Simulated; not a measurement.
Starting structure for the (0001) surface of 4H silicon carbide, Si-terminated, 2x2 cell from a buckled start (bottom of the slab: 4 H on 4 bottom sites).

```yaml
crystal:
  lattice:
    - [6.18818, 0.00000, 0.00000]
    - [-3.09409, 5.35912, 0.00000]
    - [0.00000, 0.00000, 26.00000]
  atoms:
    - { symbol: C, position: [0.00000, 0.00000, 0.35864] }
    - { symbol: C, position: [0.50000, 0.00000, 0.35864] }
    - { symbol: C, position: [0.00000, 0.50000, 0.35864] }
    - { symbol: C, position: [0.50000, 0.50000, 0.35864] }
    - { symbol: Si, position: [0.33333, 0.16667, 0.38303] }
    - { symbol: Si, position: [0.83333, 0.16667, 0.38303] }
    - { symbol: Si, position: [0.33333, 0.66667, 0.38303] }
    - { symbol: Si, position: [0.83333, 0.66667, 0.38303] }
    - { symbol: C, position: [0.33333, 0.16667, 0.45629] }
    - { symbol: C, position: [0.83333, 0.16667, 0.45629] }
    - { symbol: C, position: [0.33333, 0.66667, 0.45629] }
    - { symbol: C, position: [0.83333, 0.66667, 0.45629] }
    - { symbol: Si, position: [0.00000, 0.00000, 0.48041] }
    - { symbol: Si, position: [0.50000, 0.00000, 0.48041] }
    - { symbol: Si, position: [0.00000, 0.50000, 0.48041] }
    - { symbol: Si, position: [0.50000, 0.50000, 0.48041] }
    - { symbol: C, position: [0.00000, 0.00000, 0.55344] }
    - { symbol: C, position: [0.50000, 0.00000, 0.55344] }
    - { symbol: C, position: [0.00000, 0.50000, 0.55344] }
    - { symbol: C, position: [0.50000, 0.50000, 0.55344] }
    - { symbol: Si, position: [0.16667, 0.33333, 0.57783] }
    - { symbol: Si, position: [0.66667, 0.33333, 0.57783] }
    - { symbol: Si, position: [0.16667, 0.83333, 0.57783] }
    - { symbol: Si, position: [0.66667, 0.83333, 0.57783] }
    - { symbol: C, position: [0.16667, 0.33333, 0.65108] }
    - { symbol: C, position: [0.66667, 0.33333, 0.65108] }
    - { symbol: C, position: [0.16667, 0.83333, 0.65108] }
    - { symbol: C, position: [0.66667, 0.83333, 0.65108] }
    - { symbol: Si, position: [0.00000, 0.00000, 0.67520] }
    - { symbol: Si, position: [0.50000, 0.00000, 0.67520] }
    - { symbol: Si, position: [0.99888, 0.50746, 0.66943] }
    - { symbol: Si, position: [0.51088, 0.50560, 0.68482] }
    - { symbol: H, position: [0.00000, 0.00000, 0.31518] }
    - { symbol: H, position: [0.50000, 0.00000, 0.31518] }
    - { symbol: H, position: [0.00000, 0.50000, 0.31518] }
    - { symbol: H, position: [0.50000, 0.50000, 0.31518] }
```

Method: PBE (plane waves to 420 eV, PAW).

Set-up: 36 atoms, 9.6 Å thick at the start with caps and adatoms (thin: gaps and levels are the slab's own); mesh 5x5x1; 0.025 eV smearing; dipole correction on; 8 atoms held, the rest relaxed; start symmetry kept, larger cells not searched; no spin (in PBE a spin-polarised start ends 0.44 eV a cell lower), no spin-orbit, no U. Held atoms (counted from 1): 1, 2, 3, 4, 5, 6, 7, 8.

Question: Which atoms move most when this structure relaxes, how far, and what energy is gained?

Answer: the energy falls by 0.52 eV. In PBE it lies 0.11 eV a 1x1 cell over the lowest computed structure of the same composition (2x2 cell from a buckled start, spin-polarised start). Moves over a fifth of the largest (Å, atoms counted from 1):

```csv
atom,Δx,Δy,Δz
Si30,0.06,-0.03,-0.40
Si29,0.01,0.00,0.31
Si31,0.09,-0.07,-0.25
```

Path of the relaxation:

```
step  E − E_final (eV)
----  ----------------
1                0.524
3                0.185
4                0.159
6                0.141
8                0.106
11               0.009
12               0.001
14               0.000
```
